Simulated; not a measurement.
# AlAs, thickness series

Take AlAs in the zinc blende structure (space group F-43m, No. 216; a = 5.728 Å) as the base. Axes: x, y, z lie along the cube axes.

Free-standing slabs (2 atom(s) a layer) normal to [110] with 15 Å of vacuum; in-plane cell held at bulk. The atoms were relaxed from their bulk positions and kept the symmetry of the cut slab, so slabs with an odd number of layers keep a mirror plane through the middle layer.

Calculations: PBE, no spin-orbit coupling.

Notes on the quantities. layer's space group: with vacuum; excess energy per area of both faces: slab less bulk energy over the cell's area: twice a surface energy.

```json
[
 {"variant": "base", "layer's space group": "–", "excess energy per area of both faces": "–", "band gap": "1.50 eV"},
 {"variant": "1 layer", "layer's space group": "Pmm2 (No. 25)", "excess energy per area of both faces": "–", "band gap": "0.11 eV"},
 {"variant": "2 layers", "layer's space group": "Pmn2_1 (No. 31)", "excess energy per area of both faces": "1.14 J/m²", "band gap": "1.94 eV"},
 {"variant": "3 layers", "layer's space group": "Pmm2 (No. 25)", "excess energy per area of both faces": "1.51 J/m²", "band gap": "0.35 eV"},
 {"variant": "4 layers", "layer's space group": "Pmn2_1 (No. 31)", "excess energy per area of both faces": "1.40 J/m²", "band gap": "1.21 eV"},
 {"variant": "5 layers", "layer's space group": "Pmm2 (No. 25)", "excess energy per area of both faces": "…", "band gap": "…"},
 {"variant": "6 layers", "layer's space group": "Pmn2_1 (No. 31)", "excess energy per area of both faces": "1.42 J/m²", "band gap": "1.06 eV"},
 {"variant": "7 layers", "layer's space group": "Pmm2 (No. 25)", "excess energy per area of both faces": "1.42 J/m²", "band gap": "0.88 eV"}
]
```

### Question
Complete the table.

### Answer

- 5 layers, excess energy per area of both faces: 1.43 J/m²
- 5 layers, band gap: 0.82 eV

Slab and bulk use different k-meshes, which limits the precision of the excess energy. Whether these cells are dynamically stable was not tested. PBE usually underestimates band gaps, in the bulk and in the slabs alike.
